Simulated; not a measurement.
Gap of a bare LiF wire along [100], square section, 50 atoms a period at several levels, all on one geometry.

Levels: PBE (plane waves to 420 eV, PAW); r2SCAN (plane waves to 500 eV, PAW); HSE06. Unmarked values and the geometry are of the first. Mesh 1×1×8. No spin polarisation. Periodic along z alone, with about 11 Å of vacuum beside it. An idealised model, cut from the bulk lattice. It keeps the symmetry and period of its start, so it need not be a minimum against all distortions. HSE06 ran on a 1×1×5 mesh and at PBE's edge points.

```csv
level,gap (eV)
PBE,6.77
r2SCAN,…
HSE06,8.55
```

Problem. Fill in the missing entries.

Solution. 
- r2SCAN, gap (eV): 7.64
